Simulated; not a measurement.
Consider a 80-atom cell of (Sr,Ba)TiO3 started in the perovskite structure, site fractions Sr 0.625, Ba 0.375, short-range order -0.24 among the nearest mixed sites of the first mixed sublattice (0 is random, a negative value favours unlike neighbours), space group P1 at the end. Its start:

```xyz
80
Lattice="7.9869 7.9934 0.0010 -8.0070 8.0135 0.0025 -0.0007 0.0018 7.9676" Properties=species:S:1:pos:R:3 pbc="T T T"
Sr    -4.0696     4.0589     0.0234
Ba    -4.0356     4.0291     4.0036
Sr    -4.0799     8.0651     0.0351
Sr    -4.0578     8.0645     4.0237
Sr    -0.0649     0.0467     0.0407
Ba    -0.0345     0.0270     4.0151
Ba    -0.0377     4.0250     0.0218
Sr    -0.0713     4.0757     4.0102
Ba    -0.0397     8.0207     0.0122
Sr    -0.0806     8.0477     3.9955
Sr    -0.0770    12.0735     0.0305
Ba    -0.0478    12.0264     4.0072
Sr     3.9402     4.0616     0.0338
Ba     3.9667     4.0196     4.0097
Sr     3.9387     8.0497     0.0238
Sr     3.9143     8.0588     4.0057
Ti    -2.0879     6.0749     2.0243
Ti    -2.0895     6.0746     5.9938
Ti    -2.0904    10.0511     2.0215
Ti    -2.0866    10.0539     6.0397
Ti     1.9397     2.0506     2.0303
Ti     1.9421     2.0508     6.0327
Ti     1.9386     6.0722     2.0206
Ti     1.9379     6.0714     5.9758
Ti     1.9269    10.0535     1.9859
Ti     1.9291    10.0502     5.9995
Ti    -6.0587     6.0853     2.0100
Ti    -6.0596     6.0807     6.0540
Ti     5.9132     6.0672     2.0082
Ti     5.9121     6.0658     6.0480
Ti    -2.0779     2.0524     2.0302
Ti    -2.0778     2.0499     6.0334
O     -2.0007     5.9648    -0.0049
O     -1.9599     5.9570     3.9789
O     -2.0052     9.9300    -0.0082
O     -1.9859     9.9288     3.9681
O      2.0670     1.9410    -0.0086
O      2.0566     1.9118     3.9722
O      2.0548     5.9634     0.0092
O      2.0583     5.9766     3.9939
O      2.0643     9.9254     0.0083
O      2.0269     9.9245     3.9912
O     -5.9142     5.9508    -0.0025
O     -5.9615     6.0035     3.9684
O      6.0304     5.9302    -0.0009
O      6.0057     5.9781     3.9731
O     -1.9852     1.9364    -0.0071
O     -1.9874     1.9327     3.9737
O     -1.9790     3.9344     2.0053
O     -1.9771     3.9330     5.9641
O     -1.9908     7.9441     2.0238
O     -1.9878     7.9424     5.9322
O     -5.9489     7.9503     1.9378
O     -5.9427     7.9493     6.0258
O      2.0394     3.9295     1.9982
O      2.0405     3.9301     5.9847
O      2.0587     7.9409     2.0254
O      2.0578     7.9409     5.9657
O      2.0231    11.9331     1.9338
O      2.0280    11.9310     6.0429
O     -1.9928    11.9337     1.9323
O     -1.9871    11.9356     6.0371
O      6.0056     7.9341     1.9341
O      6.0062     7.9347     6.0335
O     -3.9586     5.9804     1.9705
O     -3.9593     5.9824     5.9900
O     -3.9643     9.9269     1.9685
O     -3.9620     9.9218     5.9877
O      0.0530     1.9397     1.9720
O      0.0541     1.9448     5.9967
O      0.0545     5.9678     2.0634
O      0.0536     5.9659     5.9183
O      0.0420     9.9517     1.9879
O      0.0409     9.9440     5.9784
O      0.0409    13.9740     1.9173
O      0.0428    13.9678     6.0597
O      4.0423     5.9662     1.9528
O      4.0415     5.9661     6.0288
O      4.0344     9.9216     1.9786
O      4.0332     9.9153     5.9956
```

All values below come from PBE (plane waves to 420 eV, PAW). Spin–orbit coupling is left out; the runs are not spin-polarised; PBE gaps are too small against experiment. Its k-point mesh 2×2×3, Fermi–Dirac width 0.01 eV.

Problem. Predict the alloy's volume, bond lengths and gap.

Solution. 
* **volume per atom**: 12.70 Å³
* **O–Sr bonds (within 1.22 times the sum of covalent radii)**: 2.812 Å on average, from 2.657 to 3.016 (120)
* **O–Ti bonds (within 1.22 times the sum of covalent radii)**: 2.000 Å on average, from 1.867 to 2.153 (96)
* **Sr–Ti neighbour distances (cations that are not bonded to each other)**: 3.449 Å on average, from 3.403 to 3.504 (80)
* **Ba–O bonds (within 1.22 times the sum of covalent radii)**: 2.844 Å on average, from 2.746 to 2.955 (72)
* **structure type**: still a perovskite, distorted: the bond counts give on average six O around each Ti and twelve around each Sr and Ba, with unequal Ti–O bonds
* **PBE gap over the mesh and listed points off it**: 2.33 eV
